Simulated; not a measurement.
A self-consistent single point of As₂Pt (Pa-3, 12 atoms in the cell) with the unnamed code.

Method of the run: PBEsol, PAW files made with PBE (plane waves; the unnamed code).

```
As2Pt
1.0
    6.06062     0.00000     0.00000
    0.00000     6.06062     0.00000
    0.00000     0.00000     6.06062
As Pt
8 4
Direct
  0.38409   0.38409   0.38409
  0.61591   0.61591   0.61591
  0.11591   0.61591   0.88409
  0.88409   0.38409   0.11591
  0.88409   0.11591   0.61591
  0.11591   0.88409   0.38409
  0.61591   0.88409   0.11591
  0.38409   0.11591   0.88409
  0.00000   0.00000   0.00000
  0.50000   0.00000   0.50000
  0.50000   0.50000   0.00000
  0.00000   0.50000   0.50000
```

Reference input (self-consistent single point, DFT, PBEsol, plane waves, PAW files made with PBE): basis.ecutwfc = 30.9 Ry; kpoints.mp_grid.grid = 3 3 3; kpoints.mp_grid.shift = 0.5 0.5 0.5; hamiltonian.xc = pbesol; hamiltonian.pseudopotentials = {kind: paw} (the program's default PAW files); scf.occupations.method = cold; scf.occupations.width = 0.0073 Ry. This run's input differs from it in these lines:

Unnamed-code input:
```diff
@@ -19,3 +19,3 @@
 basis:
-  ecutwfc: 30.9 Ry
+  ecutwfc: 61.7 Ry
 kpoints:
```

Output, abridged:

```
SCF iter   1: F=—  HF=-88057.164389 eV  |F-HF|=—  |Δ(HF+E_count)|=         —  Δρ=9.49e-2  dr2=2.54e1  ethr=3.10e-3  ⟨swp⟩=5.5  Hψ=1514  notcnv=0  defer=1
all-band conjugate gradients solve this SCF's bands
preconditioner: auto → Resta (q_TF=auto, 2.662 Å⁻¹)
SCF iter   2: F=—  HF=-88053.242451 eV  |F-HF|=—  |Δ(HF+E_count)|=    3.92e0  S|Δr|=    0.00e0  Δρ=4.38e-2  dr2=5.26e0  ethr=3.10e-3  ⟨swp⟩=2.0  Hψ=660  notcnv=0  defer=60
   [... lines left out ...]
SCF iter   8: F=-88052.281533 eV  HF=-88052.281533 eV  |F-HF|=4.21e-9  |Δ(HF+E_count)|=   6.94e-7  S|Δr|=   1.38e-7  Δρ=4.66e-6  dr2=4.99e-8  ethr=5.21e-11  ⟨swp⟩=9.5  Hψ=2137  notcnv=0
Mixer restart at iter 8: flushing history
SCF iter   9: F=—  HF=-88052.281574 eV  |F-HF|=—  |Δ(HF+E_count)|=         —  Δρ=8.82e-7  dr2=1.59e-9  ethr=2.60e-11  ⟨swp⟩=2.0  Hψ=544  notcnv=0
SCF iter  10: F=-88052.281574 eV  HF=-88052.281574 eV  |F-HF|=7.28e-11  |Δ(HF+E_count)|=  1.31e-10  S|Δr|=  7.14e-11  Δρ=3.24e-7  dr2=2.93e-10  ethr=1.00e-12  ⟨swp⟩=2.0  Hψ=864  notcnv=0
SCF 1 converged in 10 iterations: F = -88052.281574 eV  dr2 = 2.93e-10
Stability not checked (fill_not_monotonic)
Free energy (F): -88052.281574 eV
F+E_penalty+E_count: -88052.281575 eV  (lagrangian_ev)
Internal energy: -88052.281574 eV  (E = F + TS)
E sigma→0 (E₀):  -88052.281574 eV
Fermi energy:    13.600299 eV
Smearing:        width narrowed from 0.0993 eV (input) to 0.0855 eV after iteration 8, whose occupations did not sum to the number of electrons (Fermi level in …
--- Forces (eV/Å), atoms counted from 1 ---
  atom   1  As    -0.12387948    -0.12387948    -0.12387948
   [... lines left out ...]
  atom  12  Pt     0.00000000    -0.00000000     0.00000000
--- Stress (GPa, compression-positive) ---
       -5.715736      -0.000000       0.000000
       -0.000000      -5.715736       0.000000
        0.000000       0.000000      -5.715736
  P = ⅓ Tr σ = -5.7157 GPa (-57.157 kbar)
  The stress holds the Pulay correction. Without it, at fixed plane waves, as pw.x and ABINIT print it: P = -5.7173 GPa
```

The run converged in 10 iterations. Against the reference run the free energy falls by 1.6 meV/atom, the pressure moves little (-5.70 to -5.72 GPa), the largest force moves little (0.214 to 0.215 eV/Å) and the gap on the mesh hardly changes (0.691 to 0.692 eV).

The starting cell comes from a database of computed structures (which also holds hypothetical and non-ambient phases and stackings), without a prior relaxation at this level. Its lattice was rescaled by a random factor within 2.5 % of one. Spin-orbit coupling is off. The unnamed code's pressure includes its estimate of the finite-basis (Pulay) stress. The shifted mesh does not hold Γ, so a gap read on it misses any band edge there.
